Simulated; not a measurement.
Consider MgSe in the wurtzite structure (space group P6_3mc, No. 186; a = 4.2573 Å, c = 6.8638 Å; a cell from a computed database, its experimental status unchecked). Axes: x lies along a and z along c of the hexagonal cell.

(Cell as relaxed with PBE.)

Levels (PAW, earlier PAW set): PBE (420 eV, scalar-relativistic without spin-orbit coupling); r2SCAN (500 eV, without spin-orbit coupling).

Each level relaxes its own structure.

| base | PBE | r2SCAN |
|---|---|---|
| volume per atom | 26.93 Å³ | 26.31 Å³ |
| lattice parameter a | 4.257 Å | 4.223 Å |
| band gap | 2.55 eV | 3.35 eV |

Modification: the cell is stretched by 3.43 % along y with no lateral relaxation, atoms relaxed at fixed cell.

```json
[
 {"quantity": "electron mass", "PBE": "0.20 mₑ along x, 0.19 mₑ along y, 0.18 mₑ along z (at Γ)", "r2SCAN": "0.22 mₑ along x, 0.21 mₑ along y, 0.21 mₑ along z (at Γ)"},
 {"quantity": "shift of the gap caused by the change", "PBE": "-0.20 eV", "r2SCAN": "-0.22 eV"},
 {"quantity": "band gap", "PBE": "2.35 eV", "r2SCAN": "3.13 eV"},
 {"quantity": "stress (xx, yy, zz, yz, xz, xy; compression positive)", "PBE": "(-1.12, -2.25, -0.99, 0.00, 0.00, 0.00) GPa", "r2SCAN": "(-1.24, -2.47, -1.10, 0.00, 0.00, 0.00) GPa"}
]
```

PBE's band gap lies 0.78 eV below r2SCAN's. Neither level is exact; r2SCAN is the comparison here, not a measurement.

The cells carry an imposed strain or load. Masses are band curvatures over ±0.01 Å⁻¹ around the edge. Stability against distortions was not tested. This is not the structure that MgSe has at room temperature and ambient pressure.
